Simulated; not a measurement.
This concerns the formation energy of Ga2Cu (P4/mmm) from the elements. Reaction: 2 Ga (Cmce) + Cu (fcc) → Ga2Cu (P4/mmm). The sign is products less reactants. The value is per atom of the solid.

Ga2Cu (P4/mmm), 3 atoms in the cell; this is a cell from a database of computed structures that this text hasn't matched to a measured one; spin state with PBE: run without spin, k-point mesh 18×18×8 on the run's own vectors.
```
CuGa2
1.0
    2.86115     0.00000     0.00000
    0.00000     2.86115     0.00000
    0.00000     0.00000     5.84532
Ga Cu
2 1
Direct
  0.50000   0.50000   0.28307
  0.50000   0.50000   0.71693
  0.00000   0.00000   0.00000
```

Ga (Cmce), 4 atoms in the cell, k-point mesh 16×16×14 on the run's own vectors. Conventional cell: a = 4.5914 Å, b = 7.7352 Å, c = 4.5770 Å, α = β = γ = 90.00°.

Cu (fcc, Fm-3m), 1 atom in the cell; spin state with PBE: run without spin, k-point mesh 28×28×28 on the run's own vectors. Conventional cell: a = b = c = 3.630 Å, α = β = γ = 90.00°.

Plane-wave PAW calculations with the program, its default PAW set, cutoff 420 eV. The structures are at rest with PBE. Neutral cells; Fermi-Dirac smearing of at most 0.10 eV in the solids, energies taken to zero width. A dispersion term (D3(BJ), or D4 for r2SCAN) was computed beside these levels and is taken off wherever the name lacks it. No zero-point or thermal terms.

### Question
Estimate the value that PBE returns for this input.

### Answer
-0.08 eV/atom, for 2 Ga (Cmce) + Cu (fcc) → Ga2Cu (P4/mmm).
